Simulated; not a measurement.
Defect migration in bcc Nb: Nb vacancy, neutral cell. These are PBE, PAW (plane waves to 420 eV) values and carry that method's errors.

Cell of 36 host sites held at the relaxed PBE lattice; a 2×2×3 k-point mesh shifted by half a step; Fermi-Dirac width 0.10 eV, spin-restricted; finite-size errors left in. No zero-point or tunnelling terms. Forms of the defect that were not tried may lie lower.

Barriers: single points on a 3×3×4 k-point mesh shifted by half a step at the bands' geometries (they differ from the bands' own by up to 0.15 eV, and are uncertain by about as much).

The step: a nearby Nb atom hops onto the vacant site. Atoms about the jump, Cartesian Å from the middle of the jump, before and after:

```tsv
atom	x0	y0	z0	x1	y1	z1
Nb1	0.77	0.78	-0.80	-0.77	-0.78	0.80
Nb2	0.77	-2.44	-0.81	0.83	-2.50	-0.83
Nb3	-2.44	0.77	-0.81	-2.50	0.83	-0.83
Nb4	2.50	-0.83	0.83	2.44	-0.78	0.80
Nb5	0.77	0.77	2.46	0.83	0.83	2.48
Nb6	-0.83	2.50	0.83	-0.77	2.44	0.80
Nb7	-0.84	-0.83	-2.48	-0.78	-0.77	-2.46
Nb8	-2.44	-2.45	-0.81	-2.46	-2.46	-0.83
Nb9	2.46	2.46	0.83	2.44	2.44	0.80
Nb10	0.77	-2.44	2.46	0.83	-2.46	2.48
Nb11	-2.44	0.77	2.46	-2.46	0.83	2.48
Nb12	2.45	-0.83	-2.48	2.44	-0.78	-2.46
Nb13	-0.83	2.45	-2.48	-0.78	2.44	-2.46
```

Predict the transition state.


| atom | x | y | z |
|---|---|---|---|
| Nb1 | -0.01 | -0.01 | -0.01 |
| Nb2 | 0.86 | -2.54 | -0.90 |
| Nb3 | -2.54 | 0.87 | -0.90 |
| Nb4 | 2.54 | -0.87 | 0.87 |
| Nb5 | 0.82 | 0.82 | 2.57 |
| Nb6 | -0.87 | 2.54 | 0.87 |
| Nb7 | -0.82 | -0.82 | -2.59 |
| Nb8 | -2.39 | -2.39 | -0.95 |
| Nb9 | 2.39 | 2.38 | 0.93 |
| Nb10 | 0.86 | -2.48 | 2.41 |
| Nb11 | -2.47 | 0.86 | 2.41 |
| Nb12 | 2.47 | -0.87 | -2.44 |
| Nb13 | -0.87 | 2.47 | -2.44 |
It lies 0.60 eV above the start and 0.60 eV above the end. The saddle point's order was not checked, and it lies on a symmetry element of the cell, where a band can be held.
